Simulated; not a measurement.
Input and output of a self-consistent single point for Mo3TlTe3 (P6_3/m, 14 atoms in the cell) (unnamed code).

Method of the run: r2SCAN, default PAW files made with PBE (plane waves; the unnamed code).

```xyz
14
Lattice="9.4280 0.0000 0.0000 -4.7140 8.1649 0.0000 0.0000 0.0000 4.5830" Properties=species:S:1:pos:R:3 pbc="T T T"
Mo     1.0088     1.1268     1.1458
Mo    -0.4714     1.4370     3.4373
Mo     7.9478     0.3103     1.1458
Mo     3.7052     7.0381     3.4373
Mo     5.1854     6.7279     1.1458
Mo    -3.2338     7.8546     3.4373
Tl     4.7140     2.7216     1.1458
Tl     0.0000     5.4433     3.4373
Te    -1.0984     3.0128     1.1458
Te     6.2696     0.5552     3.4373
Te     2.6540     5.7073     1.1458
Te     5.8124     5.1520     3.4373
Te    -1.5556     7.6097     1.1458
Te     2.0600     2.4576     3.4373
```

Reference input (self-consistent single point, DFT, r2SCAN, plane waves, default PAW files made with PBE): basis.ecutwfc = 500 eV; kpoints.mp_grid.grid = 3 3 5; hamiltonian.xc = r2scan; hamiltonian.pseudopotentials = {kind: paw} (the program's default PAW files); scf.occupations.method = gaussian; scf.occupations.width = 0.2 eV. This run's input differs from it in these lines:

Unnamed-code input:
```diff
@@ -28,3 +28,3 @@
 scf:
-  occupations: { method: gaussian, width: 0.2 }
+  occupations: { method: fermi_dirac, width: 0.3 }
 output:
```

Output, abridged:

```
SCF iter   1: F=—  HF=-94696.718581 eV  |F-HF|=—  |Δ(HF+E_count)|=         —  Δρ=9.87e-3  dr2=1.02e0  dr2_τ=1.76e-1  ethr=1.77e-3  ⟨swp⟩=5.8  Hψ=4445  notcnv=0
all-band conjugate gradients solve this SCF's bands
preconditioner: auto → LDOS
SCF iter   2: F=—  HF=-94696.980732 eV  |F-HF|=—  |Δ(HF+E_count)|=   2.62e-1  Δρ=1.04e-2  dr2=2.08e0  dr2_τ=9.64e-2  ethr=4.93e-4  ⟨swp⟩=2.1  Hψ=2107  notcnv=0
   [... lines left out ...]
SCF iter   6: F=—  HF=-94696.751401 eV  |F-HF|=—  |Δ(HF+E_count)|=   1.17e-4  Δρ=3.27e-5  dr2=4.16e-6  dr2_τ=3.72e-7  ethr=3.83e-8  ⟨swp⟩=2.1  Hψ=1836  notcnv=0
SCF iter   7: F=—  HF=-94696.751402 eV  |F-HF|=—  |Δ(HF+E_count)|=   1.21e-6  Δρ=9.70e-6  dr2=3.04e-7  dr2_τ=3.00e-8  ethr=2.02e-9  ⟨swp⟩=2.4  Hψ=2127  notcnv=0
SCF iter   8: F=-94696.751403 eV  HF=-94696.751403 eV  |F-HF|=3.36e-8  |Δ(HF+E_count)|=   2.16e-7  Δρ=3.30e-6  dr2=1.88e-8  dr2_τ=2.06e-9  ethr=4.85e-11  ⟨swp⟩=8.1  Hψ=4920  notcnv=0
SCF 1 converged in 8 iterations: F = -94696.751403 eV  dr2 = 1.88e-8
Free energy (F): -94696.751403 eV
Internal energy: -94695.612254 eV  (E = F + TS)
E sigma→0 (E₀):  -94696.181828 eV
Entropy (-TS):   -1.139148 eV (-81.368 meV/atom)
Fermi energy:    12.387654 eV
--- Forces (eV/Å), atoms counted from 1 ---
  atom   1  Mo    -0.27980511     0.58372776     0.00000000
  atom   2  Mo    -0.64542563     0.04954555     0.00000000
  atom   3  Mo    -0.36562052    -0.53418222     0.00000000
  atom   4  Mo     0.27980511    -0.58372776     0.00000000
  atom   5  Mo     0.64542563    -0.04954555     0.00000000
  atom   6  Mo     0.36562052     0.53418222     0.00000000
  atom   7  Tl     0.00000000    -0.00000000     0.00000000
  atom   8  Tl     0.00000000     0.00000000     0.00000000
   [... lines left out ...]
  atom  14  Te     0.56916000     0.28397828     0.00000000
--- Stress (GPa, compression-positive) ---
        4.680953      -0.000000       0.000000
        0.000000       4.680953       0.000000
        0.000000       0.000000       3.291956
  P = ⅓ Tr σ = 4.2180 GPa (42.180 kbar)
  The stress holds the Pulay correction. Without it, at fixed plane waves, as pw.x and ABINIT print it: P = 4.1862 GPa
```

The run converged in 8 iterations. Against the reference run the free energy falls by 22.7 meV/atom, the pressure goes from 3.94 to 4.22 GPa and the largest force goes from 0.636 to 0.647 eV/Å.

The starting cell comes from a database of published, mostly measured structures (it also holds non-ambient and calculated ones), without a prior relaxation at this level. Spin-orbit coupling is off. Spin polarisation is off. With a pressure of about 4 GPa the cell is away from its equilibrium volume at this level. The unnamed code's pressure includes its estimate of the finite-basis (Pulay) stress.

Cost on one core of a shared machine: roughly 50 s.
